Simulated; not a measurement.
System: Se vacancy in Al2ZnSe4 (I-4) (charge state +2). Calculation: PBE, PAW (plane waves to 420 eV).

Cell of 56 host sites held at the relaxed PBE lattice; the Γ point alone; Fermi-Dirac width 0.01 eV, spin-restricted; finite-size errors left in. Energies are static. The charge state is imposed; whether it is stable for some Fermi level was not computed. Forms of the defect that were not tried may lie lower.

Barriers: single points on a 2×2×2 k-point mesh shifted by half a step at the bands' geometries (they differ from the bands' own by up to 0.22 eV, and are uncertain by about as much).

The step: one Se atom jumps into the vacancy from a nearby Se site; the atom moves 4.03 Å along (0.53, 0.02, -0.24) of the unit cell; the moving atom starts with neighbours Al at 2.34, Al at 2.46; Zn at 2.54 Å and ends with Al at 2.33, Al at 2.45; Zn at 2.55 Å.

**Question.** What is the computed migration barrier of this step (PBE, PAW)?

**Answer.** 1.40 eV, the same both ways. At the saddle the moving atom has neighbours Al at 2.26; Zn at 2.51 Å. The program found a first-order saddle point.
